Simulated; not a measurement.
## ZnS, response to strain

The parent structure is ZnS in the zinc blende structure (space group F-43m, No. 216).

```
ZnS
1.0
    0.00000     2.72175     2.72175
    2.72175     0.00000     2.72175
    2.72175     2.72175     0.00000
S Zn
1 1
Direct
  0.75000   0.75000   0.75000
  0.00000   0.00000   0.00000
```

Cartesian axes are those of the cell as printed.

Strains are applied to the cell and any free atomic positions relax; under biaxial strain the out-of-plane vector relaxes too.

Levels (PAW, earlier PAW set): PBE (420 eV, spin-orbit coupling left out); PBEsol (420 eV, no SOC).

The base cell above is that of PBE; each level relaxes its own structures.

| case | band gap, PBE | band gap, PBEsol |
|---|---|---|
| biaxial strain +2.45 %, plane normal [001], relaxed out of plane | 1.81 eV | 1.88 eV |
| biaxial strain +3.05 %, plane normal [001], relaxed out of plane | 1.77 eV | ___ |
| biaxial strain −2.89 %, plane normal [110], relaxed out of plane | 2.02 eV | ___ |
| biaxial strain +0.54 %, plane normal [110], relaxed out of plane | 1.95 eV | ___ |
| biaxial strain −1.70 %, plane normal [111], relaxed out of plane | 2.05 eV | ___ |
| isotropic strain −2.27 % | 2.31 eV | 2.38 eV |
| isotropic strain −1.06 % | 2.15 eV | 2.22 eV |
| uniaxial strain ε_yy = +2.46 % | 1.88 eV | 1.94 eV |
| uniaxial strain ε_yy = +2.61 % | 1.87 eV | ___ |
| uniaxial strain ε_zz = +0.65 % | 1.98 eV | 2.04 eV |
| uniaxial strain ε_zz = +0.85 % | 1.97 eV | 2.03 eV |
| tensor shear ε_xy = +0.46 % | 1.99 eV | ___ |

Problem. What belongs in the blanks?

Solution. 
- biaxial strain +3.05 %, plane normal [001], relaxed out of plane, band gap, PBEsol: 1.84 eV
- biaxial strain −2.89 %, plane normal [110], relaxed out of plane, band gap, PBEsol: 2.06 eV
- biaxial strain +0.54 %, plane normal [110], relaxed out of plane, band gap, PBEsol: 2.02 eV
- biaxial strain −1.70 %, plane normal [111], relaxed out of plane, band gap, PBEsol: 2.10 eV
- uniaxial strain ε_yy = +2.61 %, band gap, PBEsol: 1.94 eV
- tensor shear ε_xy = +0.46 %, band gap, PBEsol: 2.05 eV

PBE lies below PBEsol in every row, by 0.04 eV to 0.07 eV. Near ties aside, they put the cases in the same order.

A biaxial case was relaxed in a doubled cell and then solved in the primitive one. Stability against distortions was not tested.
